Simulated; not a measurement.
TaSi2 under a change: Si vacancy

Take an 18-atom supercell of TaSi2 (space group P6_222, No. 180; a = 4.7588 Å, c = 6.5606 Å) at its relaxed geometry as the base.

Now apply this change: one Si atom is removed, atoms relaxed at fixed cell.

Calculations: PBEsol (PAW; 420 eV plane waves; without spin-orbit coupling). Settings: 4×7×5 k-points, 0.05 eV Fermi–Dirac smearing.

The pressure goes from zero to -1.5 GPa and the energy gained by relaxation is 0.18 eV. The largest displacement of a host atom from its site in the perfect cell amounts to 0.13 Å and the mean distance from the defect site to its nearest host atoms shrinks by 0.06 Å to 2.49 Å.

Cost of the whole job for the changed cell (relaxation, final SCF and bands): roughly 14 core-minutes.

The cell is small, so the values are those of an ordered compound at a high defect concentration; dilute-limit values will differ. The relaxation started from the perfect crystal's sites; the cell with the vacancy has no symmetry (P1) before or after it. All final runs are without spin polarisation. The defect cell is not spin-polarised.
